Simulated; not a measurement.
Start from Mg2Sn (space group Fm-3m, No. 225; a = 6.6638 Å; relaxed with 0.1 eV smearing).

Level of theory: LDA (PAW; 420 eV plane waves; scalar-relativistic without spin-orbit coupling).

Base values:

The pressure is 0.0 GPa. The bands overlap at this level: the conduction-band minimum at X lies 0.11 eV below the valence-band maximum at Γ.

One thing is altered: every lattice vector is shortened by 3.00 %, atoms relaxed at fixed cell.

Problem. Estimate the effect on the valley order, pressure and energy relative to the base.

Solution. The valley order (the lowest conduction-band minima on the path, energy above the VBM, named in the base's zone) comes out as X along ⟨100⟩ 0.02 eV; L along ⟨111⟩ 1.12 eV; the pressure goes from zero to 5.2 GPa; the energy goes up by 32 meV/atom.

The compressed cell carries an imposed strain. Stability against distortions was not tested. With a gap of only 0.02 eV between Γ and X, the compressed cell is on the verge of band overlap. Spin-orbit coupling, left out here, would raise the valence-band top and could close this gap.
